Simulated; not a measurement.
The reference is Mg₃Sb₂ (space group P-3m1, No. 164; a = 4.596 Å, c = 7.272 Å). Axes: x lies along a and z along c of the hexagonal cell.

Calculations: plane-wave PAW DFT at the PBE level (unnamed code 420 eV), scalar-relativistic without spin-orbit coupling.

The change: every lattice vector is shortened by 2.23 %; the atoms relax in the strained cell.

Predict the stress tensor and what it implies for the stiffness.

Stress of the strained cell less that of the base (GPa, compression positive):
```
   3.35    0.00    0.00
   0.00    3.35    0.00
   0.00    0.00    3.11
```

Then B = −ΔP/(ΔV/V₀) with ΔV/V₀ = -0.0654 gives secant stiffness values (nonlinear terms included at this strain): B (at held cell shape, above the free-shape value) ≈ 50 GPa.

As a check, the harmonic strain energy −½ V₀ Δσ:ε is 18 meV/atom; the computed energy rise is 17 meV/atom.

Whether these cells are dynamically stable was not tested.
